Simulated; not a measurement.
Amorphous hafnia (Hf₁₈O₃₅), 53 atoms at 9.13 g/cm³, one PBE-relaxed geometry, zone centre. Methods: PBE, scalar-relativistic without spin-orbit coupling; r2SCAN, scalar-relativistic without spin-orbit coupling; HSE06, scalar-relativistic without spin-orbit coupling. Plane waves to 420 eV (r2SCAN 500 eV); exact exchange is cut at the cell's faces. PBE was run without spin polarisation. r2SCAN and HSE06 were run with it and ended in broken-symmetry states, with opposite moments that cancel (absolute magnetisation 0.74 and 0.93 μB per cell), so their differences from PBE mix the functional's effect with that of spin. Whether another spin state lies lower was not checked. The usual formal charges leave 2 electrons over, so the level spacing at the Fermi energy parts defect or band states and needn't be the band gap.

Preparation: random packing, a CHGNet melt and quench, and a DFT relaxation. O atoms were pushed apart under 1.9 Å during the dynamics, to hinder bonds among them. The hot cell started wider than the set density and was brought back towards it in steps. It is the lowest in DFT energy of 2 quenches. It is a model cell: composition and starting density were chosen by hand, and all elements were melted together. No dispersion term was used. Its density started from a set value of 9.13 and ended at 9.13 g/cm³. The simulated quench (nominally 450 K/ps over its main leg) is rapid and tends to freeze in more defects than a deposited or slowly cooled glass has. One small periodic cell is one sample of the glass; other quenches scatter about these values. The volume was held where the preparation left it, at a PBE pressure of -5.1 GPa (tension). Stress components on the final sampling reach 7.7 GPa. On a 2×2×2 Γ-centred mesh force components of up to 0.23 eV/Å stay, since the relaxation ran on the zone centre alone. Cycles of charging lowered its energy after that relaxation.

The relaxation ran on the zone centre alone. At PBE the level spacing at the Fermi energy is 0.64 eV on a 2×2×2 Γ-centred mesh, and the spacing at the zone centre alone 0.91 eV.

Q: What zone-centre spacing does r2SCAN give, roughly?

A: 1.05 eV (+0.14 eV against PBE).

Q: What zone-centre spacing does HSE06 give, roughly?

A: 1.52 eV (+0.61 eV against PBE).

The highest filled and the lowest empty state spread over these numbers of atoms (participation numbers): PBE: 8.7 and 19.1; r2SCAN: 7.9 and 17.8; HSE06: 7.4 and 22.1.
